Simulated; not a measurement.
The parent structure is HgSe in the zinc blende structure (space group F-43m, No. 216).

```cif
data_HgSe
_chemical_formula_sum 'Hg1 Se1'
_space_group_name_H-M_alt 'P 1'
_space_group_IT_number 1
_cell_length_a 4.33653
_cell_length_b 4.33653
_cell_length_c 4.33653
_cell_angle_alpha 60.000
_cell_angle_beta 60.000
_cell_angle_gamma 60.000
loop_
_space_group_symop_operation_xyz
  'x, y, z'
loop_
_atom_site_label
_atom_site_type_symbol
_atom_site_fract_x
_atom_site_fract_y
_atom_site_fract_z
_atom_site_occupancy
Hg1 Hg 0.00000 0.00000 0.00000 1
Se1 Se 0.25000 0.25000 0.25000 1
```

The values are results of plane-wave PAW DFT at the PBEsol level (unnamed code 420 eV), without spin-orbit coupling, not measurements.

For the base:

```
Item       Result
--------  -------
Pressure  0.0 GPa
Band gap     zero
```

Modification: every lattice vector is shortened by 2.00 %; the atoms relax in the strained cell.

Question: What happens to the energy relative to the base, pressure and band gap?

Answer: The energy goes up by 18 meV/atom; the pressure goes from zero to 3.7 GPa; the band gap stays zero.

A case with no gap was solved on a k-mesh chosen for an insulator, which is coarse for it. With Hg present, leaving out spin-orbit coupling can change the band edges. Whether these cells are dynamically stable was not tested. The final runs are not spin-polarised. The zero gap itself is a property of the material: zinc blende HgSe is a semimetal with an inverted band order, whose filled and empty bands touch at Γ.
